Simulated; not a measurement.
Base system: BN in the h-BN type structure (space group P6_3/mmc, No. 194; a = 2.5005 Å, c = 6.4117 Å; layered, stacked along the Cartesian z axis).

Perturbation: cell and atoms relaxed at a pressure of 4.2 GPa.

Levels (PAW): PBEsol-D3(BJ) (420 eV, no spin-orbit coupling); r2SCAN (500 eV, no spin-orbit coupling); HSE06 (420 eV, no spin-orbit coupling); PBEsol+SOC (420 eV, noncollinear with spin-orbit coupling).

One geometry, relaxed with PBEsol-D3(BJ), under each level:

```csv
level,band gap,lowest conduction level above the VBM at special points
PBEsol-D3(BJ),3.96 eV,M 3.97 eV; H 4.44 eV; L 4.52 eV; K 5.06 eV
r2SCAN,…,…
HSE06,5.40 eV,M 5.40 eV; H 5.93 eV; L 5.97 eV; Γ 7.33 eV (K not computed)
PBEsol+SOC,3.96 eV,M 3.97 eV; H 4.44 eV; L 4.52 eV; K 5.06 eV
```

**Question.** Give the withheld r2SCAN results.

**Answer.** 
- r2SCAN, band gap: 4.66 eV
- r2SCAN, lowest conduction level above the VBM at special points: M 4.66 eV; H 5.18 eV; L 5.21 eV; K 5.79 eV

Single points use the geometry relaxed with PBEsol-D3(BJ). Their cutoffs differ, which shifts pressures a little. HSE06 gaps are upper bounds (no full band path). The spin-orbit shifts are approximate. Load acts through the strain it causes; cell and atoms are relaxed under it. Stability against distortions was not tested. No dispersion term is included in some or all runs, though the crystal is layered or molecular.
